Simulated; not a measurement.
An input for SiC/GaN (001) superlattice on GaN, mixed-cation interfaces in a 2x1 pattern (GaN held in this type, which need not be the stable form):

Input:
```yaml
crystal:
  lattice:
    - [6.432665395, 0.0, 0.0]
    - [0.0, 3.216332748, 0.0]
    - [0.0, 0.0, 26.371526564]
  atoms:
    - { symbol: Ga, position: [0.0, 0.0, 0.998571381] }
    - { symbol: Si, position: [0.5, 0.0, 0.000891017] }
    - { symbol: C, position: [0.262007585, 0.0, 0.040064062] }
    - { symbol: C, position: [0.737992415, 0.0, 0.040064062] }
    - { symbol: Si, position: [0.254589197, 0.5, 0.080189748] }
    - { symbol: Si, position: [0.745410803, 0.5, 0.080189748] }
    - { symbol: C, position: [0.0, 0.5, 0.119414289] }
    - { symbol: C, position: [0.5, 0.5, 0.12188814] }
    - { symbol: Si, position: [0.0, 0.0, 0.160408548] }
    - { symbol: Si, position: [0.5, 0.0, 0.161774289] }
    - { symbol: C, position: [0.248218985, 0.0, 0.201448276] }
    - { symbol: C, position: [0.751781015, 0.0, 0.201448276] }
    - { symbol: Si, position: [0.24879508, 0.5, 0.241890577] }
    - { symbol: Si, position: [0.75120492, 0.5, 0.241890577] }
    - { symbol: C, position: [0.0, 0.5, 0.282845065] }
    - { symbol: C, position: [0.5, 0.5, 0.281679238] }
    - { symbol: Si, position: [0.0, 0.0, 0.323306197] }
    - { symbol: Si, position: [0.5, 0.0, 0.322105846] }
    - { symbol: C, position: [0.253710865, 0.0, 0.363055213] }
    - { symbol: C, position: [0.746289135, 0.0, 0.363055213] }
    - { symbol: Si, position: [0.248948373, 0.5, 0.403519114] }
    - { symbol: Si, position: [0.751051627, 0.5, 0.403519114] }
    - { symbol: C, position: [0.0, 0.5, 0.440869085] }
    - { symbol: C, position: [0.5, 0.5, 0.446536111] }
    - { symbol: Ga, position: [0.0, 0.0, 0.482464299] }
    - { symbol: Si, position: [0.5, 0.0, 0.486137943] }
    - { symbol: N, position: [0.270443061, 0.0, 0.526137651] }
    - { symbol: N, position: [0.729556939, 0.0, 0.526137651] }
    - { symbol: Ga, position: [0.256521748, 0.5, 0.569174256] }
    - { symbol: Ga, position: [0.743478252, 0.5, 0.569174256] }
    - { symbol: N, position: [0.0, 0.5, 0.610257874] }
    - { symbol: N, position: [0.5, 0.5, 0.614209808] }
    - { symbol: Ga, position: [0.0, 0.0, 0.65436015] }
    - { symbol: Ga, position: [0.5, 0.0, 0.656565307] }
    - { symbol: N, position: [0.246961313, 0.0, 0.698503384] }
    - { symbol: N, position: [0.753038687, 0.0, 0.698503384] }
    - { symbol: Ga, position: [0.24784207, 0.5, 0.741676419] }
    - { symbol: Ga, position: [0.75215793, 0.5, 0.741676419] }
    - { symbol: N, position: [0.0, 0.5, 0.785606381] }
    - { symbol: N, position: [0.5, 0.5, 0.783884621] }
    - { symbol: Ga, position: [0.0, 0.0, 0.828825404] }
    - { symbol: Ga, position: [0.5, 0.0, 0.82700641] }
    - { symbol: N, position: [0.254661508, 0.0, 0.870995185] }
    - { symbol: N, position: [0.745338492, 0.0, 0.870995185] }
    - { symbol: Ga, position: [0.248925166, 0.5, 0.914118418] }
    - { symbol: Ga, position: [0.751074834, 0.5, 0.914118418] }
    - { symbol: N, position: [0.0, 0.5, 0.954141974] }
    - { symbol: N, position: [0.5, 0.5, 0.961106615] }
basis:
  ecutwfc: 500
  ecutrho_ratio: 4
  xc_grid: 4
kpoints:
  mp_grid: { grid: [4, 7, 1] }
hamiltonian:
  xc: r2scan
  dispersion: none
  pseudopotentials: { kind: paw }
scf:
  n_extra_bands: 22
  occupations: { method: fermi_dirac, width: 0.01 }
  convergence: { dr2_threshold: 0.000000001 }
output:
  eigenstates:
    kpoints:
      - [0, 0, 0]
      - [0, 0, 0.5]
      - [0.5, 0.5, 0]
    e_range: [-4, 6]
    localisation: true
  eigenvalues: true
```

Computed with r2SCAN (plane waves to 500 eV, PAW). Scalar-relativistic, without spin–orbit coupling. Its k-point mesh 4×7×1, Fermi–Dirac width 0.01 eV.

**Question.** Write the closing report of this run, without the band table and long remarks, to eight decimals at most.

**Answer.** 
```
SCF converged after 11 iterations
Free energy (F): -60810.661445 eV
Harris-Foulkes:  -60810.661445 eV  (|F-HF|=2.26e-10)
Internal energy: -60810.661445 eV  (E = F + TS)
E sigma→0 (E₀):  -60810.661445 eV
Fermi energy:    10.260588 eV
--- Per-component energies (eV) ---
  E_band       = -97.507902
  E_kinetic    = 4542.030947
  E_local      = -80491.437041  (includes V_loc(G=0)·N_el)
  E_nonlocal   = 6304.792149
  E_hartree    = 39017.203301
  E_xc         = -2658.402224
  E_vxc        = -3121.322715  (∫ρ·V_xc dr)
  E_paw        = -33082.547630  (= ΣΔE_a)
  E_vpaw       = -5526.418192  (= ΣTr[D̂ρ^β])
  E_aug_tail   = -0.000154  (compensation charges beyond the density's cutoff)
  E_vtau       = 160.438718  (kinetic-family band-sum trace: ∫τ·v_τ [+ j·A + Jᵃ·Aᵃ] dr)
  E_ewald      = 5567.105301
  E_core_change = -9.406094  (= ΣΔE_core)
  E_smearing   = 0.000000  (= −TS)
  E_closure    = 0.000000  (closes the sum)
  Σ components = -60810.661445   (vs F -60810.661445, Δ=0.00e0)
```

Cost: around 4 core-minutes (rough).
